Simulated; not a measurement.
GeS2 (I-42d, No. 122, 6 atoms in the cell; start mp-7582) was calculated with PBE-D4 (PAW).

Settings: plane-wave cutoff 500 eV, 10×10×10 k mesh, gaussian smearing 0.02 eV, scalar-relativistic PAW data made under PBE.

Cell (relaxed at this level):

```
CELL_PARAMETERS angstrom
     -2.71480     2.71480     4.65861
      2.71480    -2.71480     4.65861
      2.71480     2.71480    -4.65861
ATOMIC_POSITIONS crystal
  Ge 0.00000 0.00000 0.00000
  Ge 0.75000 0.25000 0.50000
  S  0.62640 0.62500 0.50140
  S  0.37500 0.87640 0.00140
  S  0.12360 0.12500 0.49860
  S  0.87500 0.37360 0.99860
```

Question: Give the computed band gap.

Answer: 
band gap: 2.23 eV (on the SCF k mesh)

Note: the relaxation could not lower the start's symmetry, so the cell can be a saddle point above a distorted one.

Spin–orbit coupling is not included.

Computing time: around 6 core-minutes (rough).

A start named mp-… is a Materials Project structure, which need not be a measured phase.
